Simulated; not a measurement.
Consider ZnInGaO$_{4}$ (space group R3m, No. 160; a = 3.315 Å, c = 25.751 Å (hexagonal axes)). This is an ordered model cell with Ga and Zn in separate layers; in the real crystal they share one site at random.

The values are results of PBEsol, without spin-orbit coupling, not measurements.

Base values:

The gap character is direct at Γ and the valence-band top at Γ comes out as 0.00, 0.00, -0.57 eV.

The change: cell and atoms relaxed at a pressure of 9 GPa.

Problem. How does this affect the gap character and valence-band top at Γ?

Solution. The gap character stays direct at Γ; the valence-band top at Γ (three highest levels, from the VBM) changes from 0.00, 0.00, -0.57 eV to 0.00, 0.00, -0.66 eV.

Load acts through the strain it causes; cell and atoms are relaxed under it. Whether these cells are dynamically stable was not tested. Competing high-pressure phases were not computed.
